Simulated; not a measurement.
A structure of (CdSe)12/(HgTe)6 zinc blende (110) superlattice on HgTe (CdSe held in this type, which need not be the stable form) (the substrate's cell is 0.1 % off cubic on its mesh, so the two in-plane strains differ) off equilibrium:

```xyz
36
Lattice="4.7048 0.0000 0.0000 0.0000 6.6462 0.0000 0.0000 0.0000 39.1006" Properties=species:S:1:pos:R:3 pbc="T T T"
Cd     0.0000     0.0000     0.0000
Se     2.3524     1.6615     0.0000
Cd     2.3524     3.3231     2.0822
Se     0.0000     4.9846     2.0822
Cd     0.0000     0.0000     4.1644
Se     2.3524     1.6615     4.1644
Cd     2.3524     3.3231     6.2466
Se     0.0000     4.9846     6.2466
Cd     0.0000     0.0000     8.3287
Se     2.3524     1.6615     8.3287
Cd     2.3524     3.3231    10.4109
Se     0.0000     4.9846    10.4109
Cd     0.0000     0.0000    12.4931
Se     2.3524     1.6615    12.4931
Cd     2.3524     3.3231    14.5753
Se     0.0000     4.9846    14.5753
Cd     0.0000     0.0000    16.6575
Se     2.3524     1.6615    16.6575
Cd     2.3524     3.3231    18.7397
Se     0.0000     4.9846    18.7397
Cd     0.0000     0.0000    20.8219
Se     2.3524     1.6615    20.8219
Cd     2.3524     3.3231    22.9041
Se     0.0000     4.9846    22.9041
Hg     0.0000     0.0000    25.1213
Te     2.3524     1.6615    25.1213
Hg     2.3524     3.3231    27.4737
Te     0.0000     4.9846    27.4737
Hg     0.0000     0.0000    29.8261
Te     2.3524     1.6615    29.8261
Hg     2.3524     3.3231    32.1785
Te     0.0000     4.9846    32.1785
Hg     0.0000     0.0000    34.5309
Te     2.3524     1.6615    34.5309
Hg     2.3524     3.3231    36.8833
Te     0.0000     4.9846    36.8833
```

These are PBE (plane waves to 420 eV, PAW) values and carry that method's errors. Scalar-relativistic, without spin–orbit coupling. Its k-point mesh 7×5×1, Fermi–Dirac width 0.01 eV.

What forces act on the atoms (eV/Å, in the order given), and what is the pressure?


| atom | Fx | Fy | Fz |
|---|---|---|---|
| Cd1 | 0.000 | 0.614 | 0.299 |
| Se2 | 0.000 | -0.297 | -0.252 |
| Cd3 | 0.000 | 0.333 | -0.006 |
| Se4 | 0.000 | -0.341 | -0.026 |
| Cd5 | 0.000 | 0.330 | 0.017 |
| Se6 | 0.000 | -0.331 | -0.024 |
| Cd7 | 0.000 | 0.328 | 0.013 |
| Se8 | 0.000 | -0.325 | -0.013 |
| Cd9 | 0.000 | 0.326 | 0.007 |
| Se10 | 0.000 | -0.324 | -0.008 |
| Cd11 | 0.000 | 0.326 | 0.003 |
| Se12 | 0.000 | -0.323 | -0.002 |
| Cd13 | 0.000 | 0.326 | -0.003 |
| Se14 | 0.000 | -0.323 | 0.002 |
| Cd15 | 0.000 | 0.326 | -0.007 |
| Se16 | 0.000 | -0.324 | 0.008 |
| Cd17 | 0.000 | 0.328 | -0.013 |
| Se18 | 0.000 | -0.325 | 0.013 |
| Cd19 | 0.000 | 0.330 | -0.017 |
| Se20 | 0.000 | -0.331 | 0.024 |
| Cd21 | 0.000 | 0.333 | 0.006 |
| Se22 | 0.000 | -0.341 | 0.026 |
| Cd23 | 0.000 | 0.614 | -0.299 |
| Se24 | 0.000 | -0.297 | 0.252 |
| Hg25 | 0.000 | -0.168 | -0.166 |
| Te26 | 0.000 | -0.148 | 0.386 |
| Hg27 | 0.000 | -0.020 | -0.008 |
| Te28 | 0.000 | 0.020 | 0.007 |
| Hg29 | 0.000 | -0.018 | -0.006 |
| Te30 | 0.000 | 0.017 | 0.011 |
| Hg31 | 0.000 | -0.018 | 0.006 |
| Te32 | 0.000 | 0.017 | -0.011 |
| Hg33 | 0.000 | -0.020 | 0.008 |
| Te34 | 0.000 | 0.020 | -0.007 |
| Hg35 | 0.000 | -0.168 | 0.166 |
| Te36 | 0.000 | -0.148 | -0.386 |

Pressure: -1.69 GPa.
